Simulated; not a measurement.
The parent structure is Sr in the fcc (Cu type) structure (space group Fm-3m, No. 225; a = 6.0289 Å). Axes: x, y, z lie along the cube axes.

Calculations: PBE/PAW, no SOC, earlier PAW set.

It is then changed as follows: a free-standing slab of 7 layers (7 atoms, 1 a layer) is cut normal to [111], with 15 Å of vacuum and the in-plane cell held at bulk.

How does this affect the change of the spacing d12 from its bulk value of 3.481 Å?

The change of the spacing d12 from its bulk value of 3.481 Å is -2.3 %.

How does this affect the excess energy per area of both faces?

The excess energy per area of both faces (slab less bulk energy over the cell's area: twice a surface energy) amounts to 0.7 J/m² (uncertain by up to 0.07 J/m²).

What does the calculation give for the change of the spacing d23 from its bulk value of 3.481 Å after the change?

The change of the spacing d23 from its bulk value of 3.481 Å amounts to 0.0 %.

The excess energy carries the mismatch between the slab's and the bulk's meshes. Stability against distortions was not tested.
